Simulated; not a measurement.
Start from PbTiO$_{3}$ (space group P4mm, No. 99; a = 3.860 Å, c = 4.260 Å). Axes: x, y, z lie along a, b, c of the conventional cell.

Level of theory: plane-wave PAW DFT at the PBEsol level (unnamed code 420 eV), spin-orbit coupling left out.

Now apply this change: uniaxial strain ε_xx = −3.93 %, all other strain components held at zero, atoms relaxed at fixed cell.

Problem. How does this affect the hole mass?

Solution. The hole mass is 0.23 mₑ along x, 0.52 mₑ along y, 0.81 mₑ along z (at X).

Problem. Estimate the effect on the largest internal atomic displacement.

Solution. The largest internal atomic displacement is 0.038 Å.

Problem. How does this affect the stress?

Solution. The stress (xx, yy, zz, yz, xz, xy; compression positive) amounts to (10.84, 4.71, 3.67, 0.00, 0.00, 0.00) GPa.

With Pb present, leaving out spin-orbit coupling can change the band edges. The levels and masses belong to the bands next to the band gap. Masses are band curvatures over ±0.01 Å⁻¹ around the edge. Stability against distortions was not tested. The final runs are not spin-polarised.
